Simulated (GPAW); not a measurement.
## Equation of state of wurtzite BN (space group 186): energy against volume (GPAW, PBEsol)

```xyz
4
Lattice="2.4760 0.0000 0.0000 -1.2380 2.1442 0.0000 0.0000 0.0000 4.0975" Properties=species:S:1:pos:R:3 pbc="T T T"
B      0.0000     1.4295     0.0000
B      1.2380     0.7147     2.0487
N      0.0000     1.4295     1.5366
N      1.2380     0.7147     3.5853
```

Level of theory: PBEsol, GPAW PAW datasets PBEsol (made by gpaw-setup) (plane waves; GPAW). Settings: mode = pw; ecut = 1040 eV; xc = PBEsol; kpts = 15 15 8; mesh shift (steps) = 0 0 0; occupations.name = fermi-dirac; occupations.width = 0.01 eV; nbands = -4; convergence.density = 1e-05 e/electron; convergence.energy = 1e-05 eV/electron; convergence.bands = -2; symmetry.symmorphic = false; symmetry.tolerance = 0.0005; maxiter = 100. The cell above is the first row's. The rows scale it uniformly. In all rows fractional positions and the k mesh are held. E is the free energy at the stated smearing, counted from the lowest row.

```csv
V (Å^3/atom),E (meV/atom)
5.438,?
5.557,23.01
5.675,8.78
5.793,1.31
5.911,0.00
6.030,4.28
6.148,13.65
6.266,27.67
6.384,45.91
```

Using the third-order Birch-Murnaghan form, a cubic in V^(-2/3), estimate the missing E at V = 5.438 from the other rows, showing the fit.

With u = V^(-2/3) - 0.304, the rows have u = 0.014742, 0.010308, 0.006026, 0.001886, -0.002152, -0.006027, -0.009779, -0.013416. Least squares gives E = 1.296 - 1020.44·u + 170515·u² - 95367·u³. Residuals (row less fit): 0.005, -0.011, -0.008, 0.023, -0.003, -0.011, 0.000, 0.003; standard error 0.015 (degrees of freedom: 4). Its minimum lies at u = 0.003000, so V0 = (0.307000)^(-3/2) = 5.879. There d²E/du² = 339300 and d³E/du³ = -572200, so B0 = (4/9) × 5.879^(-7/3) × 339300 × 0.160218 = 387 GPa (the last factor turns the table's units into GPa), and B0' = 4 + (2/3) × 0.307000 × (-572200)/339300 = 3.7. The program's pressures in the fitted runs (not shown) pass through zero at V = 5.88, 0.04 % from this V0. At the withheld row, u = 0.019376, so E = 1.296 - 1020.44 × 0.019376 + 170515 × 0.019376² - 95367 × 0.019376³ = 44.847 meV/atom. The calculation gives 44.66 meV/atom, 0.187 meV/atom below the prediction (0.4 % of the range of E in the table). The row lies outside the fitted rows, so this is an extrapolation. From the scatter of the fitted rows alone, a prediction at this place has a standard error of 0.044 meV/atom, so the miss is 4.3 times that.

Carrying the step between the two nearest rows on in a straight line would have given 37.36, off by 7.30; series whose last step already gives the withheld value aren't shown. The scan was laid around a cell of about the measured size, scaled by a guess for this functional; axis ratios and inner coordinates come from that cell. This is a metastable polymorph. The runs keep the symmetry of the cell, so they don't test it for distortions. The shape of the cell and the inner coordinates aren't relaxed, so V0 and B0 belong to this uniform scaling; a relaxed crystal lies no higher in energy and is usually softer (forces reach 0.13 eV/Å in these rows). Cutoffs and mesh are single choices, not tested for convergence of this quantity. Series with a scatter that would blur these digits, or in which a gap closes, are not shown. Nor are scans whose minimum lies at an end fitted in this form.

Terms beyond the fitted order, or numerical noise in single rows, can give a miss of this size; the table doesn't tell which.
